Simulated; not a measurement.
Consider a 24-atom cell of (Hf,Si)O2 started in the tetragonal zirconia type structure, site fractions Hf 0.625, Si 0.375, short-range order +0.11 among the nearest mixed sites of the first mixed sublattice (0 is random, a negative value favours unlike neighbours), space group P1 at the end. Its start:

```xyz
24
Lattice="3.6803 3.5462 -0.1269 -3.7274 3.5912 0.1034 -0.3464 -0.0328 10.1835" Properties=species:S:1:pos:R:3 pbc="T T T"
Si     1.3571     1.6214     2.3286
Hf     1.6969     1.6900     7.3555
Si    -3.4942     2.3346     2.6579
Hf    -2.1522     1.8760     7.7002
Hf     0.2172     0.2149    -0.1725
Si    -0.2909    -0.0002     5.1278
Hf     0.2309     3.6783    -0.1382
Hf     0.0248     3.4123     4.8744
O     -2.4912     3.6042     1.7949
O     -1.4980     3.4555     6.5536
O      2.4775     2.7560     1.6464
O      1.2210     3.6252     6.7325
O     -2.9502     3.0517     4.0828
O     -2.0306     3.6334     9.1605
O      1.9259     3.8665     4.3805
O      1.6631     3.7826     9.2047
O      0.2366     1.9780     0.8940
O      0.2031     1.4003     5.8735
O      0.6956     4.7951     1.3873
O     -0.3107     5.8585     6.1948
O      0.2463     2.0995     3.4054
O     -0.1517     1.7669     8.5032
O     -0.8891     4.7751     3.4747
O     -0.2641     5.4872     8.7440
```

Levels used, each named beside its values: PBE (plane waves to 420 eV, PAW); HSE06 (plane waves to 420 eV, PAW). Geometries and values that name no level are of the first. Spin–orbit coupling is left out; PBE gaps are too small against experiment. Its k-point mesh 5×5×2, Fermi–Dirac width 0.01 eV. HSE06 ran on meshes of its own (3×3×2); its edges and gaps are taken over the mesh and over extra points off it, mostly where PBE has its edges.

Predict the alloy's volume, bond lengths and gap.


```
Quantity                                                                                                                                                                                                                            Result
--------------------------------------------------------  --------------------------------------------------------------------------------------------------------------------------------------------------------------------------------
volume per atom                                                                                                                                                                                                                   10.65 Å³
Hf–O bonds (within 1.22 times the sum of covalent radii)                                                                                                                                      2.186 Å on average, from 2.028 to 2.582 (36)
O–Si bonds (within 1.22 times the sum of covalent radii)                                                                                                                                      1.760 Å on average, from 1.631 to 1.895 (15)
check of the structure type                               not passed: over a tenth of the atoms count other neighbours than the ideal type within 1.2 times their shortest bond (scaled by covalent radii), so no mixing enthalpy is given
PBE gap over the mesh and listed points off it                                                                                                                                                                                     3.94 eV
HSE06 gap (3×3×2 mesh)                                                                                                                                                                                                             5.63 eV
```
